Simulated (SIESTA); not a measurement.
Worked example: self-consistent single point of a (111) slab of HfO2 (cut from a parent of space group no. 225; 6 atoms in the cell) in SIESTA.

Computed with GGA PBE, numerical atomic orbitals DZP, PseudoDojo PBE standard norm-conserving potentials (rewritten from UPF to PSML) (SIESTA).

```
HfO2
1.0
    3.58133     0.00000     0.00000
    1.79066     3.10152     0.00000
    0.00000     0.00000    18.38619
Hf O
2 4
Direct
  0.66667   0.66667   0.42048
  0.00000   0.00000   0.57952
  0.33333   0.33333   0.38072
  0.00000   0.00000   0.46024
  0.66667   0.66667   0.53976
  0.33333   0.33333   0.61928
```

Reference input (self-consistent single point, DFT, GGA PBE, numerical atomic orbitals DZP, PseudoDojo PBE standard norm-conserving potentials (rewritten from UPF to PSML)): XC.functional = GGA; XC.authors = PBE; potentials = PseudoDojo PBE standard; PAO.BasisSize = DZP; PAO.EnergyShift = 0.005 Ry; MeshCutoff = 350 Ry; kgrid.MonkhorstPack = 4 4 1; OccupationFunction = FD; ElectronicTemperature = 232.09 K; MaxSCFIterations = 150; SCF.Mixer.Method = Pulay; SCF.Mixer.Weight = 0.1. This run's input differs from it in these lines:

```diff
@@ -32,4 +32,4 @@
 %block kgrid.MonkhorstPack
-    4   0   0  0.0
-    0   4   0  0.0
+   11   0   0  0.0
+    0  11   0  0.0
     0   0   1  0.0
```

Log, with long lists cut:

```
        iscf     Eharris(eV)        E_KS(eV)     FreeEng(eV)     dDmax    Ef(eV) dHmax(eV)
   scf:    1    -4829.728417    -4862.087384    -4862.087384  1.783674 -5.485254 12.507217
   scf:    2    -4876.085585    -4869.468488    -4869.468488  0.110523 -6.058302  8.714876
   scf:    3    -4879.420226    -4878.057698    -4878.057698  0.248617 -2.739487  2.014495
   scf:    4    -4871.973684    -4876.113449    -4876.113449  0.135184 -2.567680  4.745524
   scf:    5    -4877.837337    -4877.020563    -4877.020563  0.035873 -2.957953  3.895066
   [... 3 lines left out ...]
   scf:    9    -4878.241438    -4878.254092    -4878.254092  0.019408 -3.527986  0.268502
   scf:   10    -4878.259389    -4878.259040    -4878.259040  0.004828 -3.552848  0.025411
   scf:   11    -4878.259120    -4878.259104    -4878.259104  0.000774 -3.544190  0.001614
   scf:   12    -4878.259105    -4878.259104    -4878.259104  0.000046 -3.544270  0.000964
SCF Convergence by DM+H criterion
max |DM_out - DM_in|         :     0.0000463067
max |H_out - H_in|      (eV) :     0.0009642570
SCF cycle converged after 12 iterations

Using DM_out to compute the final energy and forces

siesta: E_KS(eV) =            -4878.2591

siesta: E_KS - E_eggbox =     -4878.2591

siesta: Atomic forces (eV/Ang):
     1    0.000049    0.000028    0.868238
     2   -0.000059   -0.000034   -0.867395
     3    0.000040    0.000023   -0.814288
     4    0.000111    0.000063    0.788506
     5   -0.000146   -0.000083   -0.788407
     6    0.000008    0.000005    0.813155
   Tot    0.000004    0.000002   -0.000191
   Max    0.868238
   Res    0.475735    sqrt( Sum f_i^2 / 3N )
   Max    0.868238    constrained

   [... lines left out ...]
siesta: FreeEng =     -4878.259104
   [... lines left out ...]

siesta: Cell volume =        204.225559 Ang**3

siesta: Pressure (static):
siesta:                Solid            Molecule  Units
siesta:          -0.00016510         -0.00016294  Ry/Bohr**3
siesta:          -0.01515898         -0.01496051  eV/Ang**3
siesta:         -24.28735772        -23.96938688  kBar

siesta: Electric dipole (a.u.)  =   -0.000000   -0.000000   -0.000132
siesta: Electric dipole (Debye) =   -0.000000   -0.000000   -0.000336
```

The run converged in 12 iterations. Against the reference run the free energy is nearly the same (within 1 meV/atom), the largest force hardly changes (0.872 to 0.868 eV/Å) and the gap on the mesh goes from 4.187 to 4.147 eV.

The starting cell has typed, rounded lattice constants, without a prior relaxation at this level. The slab is cut from that crystal, and its faces are unrelaxed. Its lattice was rescaled by up to half a per cent. Spin-orbit coupling is off. Spin polarisation is off, though cut faces can carry moments; a gap of a slab can lie between surface states. Values carry the incompleteness of an atom-centred basis.

Cost on one core of a shared machine: roughly 30 s.
